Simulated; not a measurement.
A self-consistent single point of HgO (P3_221, 6 atoms in the cell) with the unnamed code.

Method: HSE06, default PAW files made with PBE (plane waves; the unnamed code).

```yaml
crystal:
  lattice:
    - [3.67349, 0.00000, 0.00000]
    - [-1.83674, 3.18133, 0.00000]
    - [0.00000, 0.00000, 8.72372]
  atoms:
    - { symbol: Hg, position: [0.76533, 0.76533, 0.00000] }
    - { symbol: Hg, position: [0.23467, 0.00000, 0.66667] }
    - { symbol: Hg, position: [0.00000, 0.23467, 0.33333] }
    - { symbol: O, position: [0.44492, 0.44492, 0.50000] }
    - { symbol: O, position: [0.55508, 0.00000, 0.16667] }
    - { symbol: O, position: [0.00000, 0.55508, 0.83333] }
```

Reference input (self-consistent single point, DFT, HSE06, plane waves, default PAW files made with PBE): basis.ecutwfc = 420 eV; kpoints.mp_grid.grid = 5 5 2; hamiltonian.xc = hse06; hamiltonian.pseudopotentials = {kind: paw} (the program's default PAW files); scf.occupations.method = fixed. This run's input differs from it in these lines:

Unnamed-code input:
```diff
@@ -14,3 +14,3 @@
 basis:
-  ecutwfc: 420.0
+  ecutwfc: 335.0
 kpoints:
```

Log, with long lists cut:

```
   [... inner SCF lines left out ...]
SCF 1 stopped early in 4 iterations: F = -43136.546041 eV  dr2 = 2.06e-4
Functional: x = pbe(κ = 0.804, μ = 0.2195149727645171) + 0.25 (exact − pbe) at short range (hse, ω = 0.20786987370883472 Å⁻¹), c = pbe(β = 0.06672455060314922); HSE06 as pw.x's `hse` composes it (authors' and Libxc's form: `xc: wpbeh`)
Exchange kernel: α = 0.2500, screened, ω = 0.2079 Å⁻¹, Wigner–Seitz truncation, v(0) = 1041.3901 eV·Å³, q-mesh 5×5×2, nearest image of the exchange supercell L = 17.45 Å, pair-density grid 18×18×45, without the augmentation charges, whose exchange [...]
   [... lines left out ...]
hybrid outer 2: dexx = +2.178e-6 eV, tail = 5.25e-8 eV, Δε = 2.80e-3 eV (about 6.03e-5 eV left of the loop's levels), ΔF = 1.93e-2 eV/Å (tail 2.00e-3)
Exchange kernel: α = 0.2500, screened, ω = 0.2079 Å⁻¹, Wigner–Seitz truncation, v(0) = 1041.3901 eV·Å³, q-mesh 5×5×2, nearest image of the exchange supercell L = 17.45 Å, pair-density grid 18×18×45, without the augmentation charges, whose exchange [...]
SCF 4 converged in 2 iterations: F = -43145.272686 eV  dr2 = 2.60e-10
hybrid outer 3: dexx = +1.199e-9 eV, tail = 5.96e-10 eV, Δε = 1.90e-4 eV (about 2.56e-5 eV left of the loop's levels), ΔF = 2.36e-5 eV/Å (tail 2.14e-4)
hybrid SCF converged: 3 outer / 14 inner (+4 warm-up), last move |dexx| = 1.20e-9 eV, tail = 5.96e-10 eV
Stability not checked (fock_operator)
Free energy (F): -43145.272686 eV
Frozen-core exchange: fock
Internal energy: -43145.272686 eV  (E = F + TS)
E sigma→0 (E₀):  -43145.272686 eV
Fermi energy:    8.820958 eV
--- Forces (eV/Å), atoms counted from 1 ---
  atom   1  Hg     0.02099343     0.03636168    -0.00000000
  atom   2  Hg    -0.04198685     0.00000000    -0.00000000
  atom   3  Hg     0.02099343    -0.03636168     0.00000000
  atom   4  O     -0.12439130    -0.21545205     0.00000000
  atom   5  O      0.24878260     0.00000000    -0.00000000
  atom   6  O     -0.12439130     0.21545205     0.00000000
--- Stress (GPa, compression-positive) ---
        0.126352      -0.000000       0.000000
       -0.000000       0.126352      -0.000000
        0.000000       0.000000      -0.497022
  P = ⅓ Tr σ = -0.0814 GPa (-0.814 kbar)
  The stress holds the Pulay correction. Without it, at fixed plane waves, as pw.x and ABINIT print it: P = -5.9850 GPa
```

The run converged, with 18 iterations in all over 4 SCF loops. Against the reference run the free energy rises by 73.6 meV/atom, the pressure hardly changes (-0.12 to -0.08 GPa), the largest force goes from 0.230 to 0.249 eV/Å and the gap on the mesh moves little (2.650 to 2.640 eV).

The starting cell comes from a database of computed structures (which also holds hypothetical and non-ambient phases and stackings), without a prior relaxation at this level. Its lattice was rescaled by a random factor within 2.5 % of one. Spin-orbit coupling is off. The unnamed code's pressure includes its estimate of the finite-basis (Pulay) stress. Without the estimate this run gives -5.99 GPa. The cutoff lies below the one recommended for these files.

Cost on one core of a shared machine: roughly 70 s.
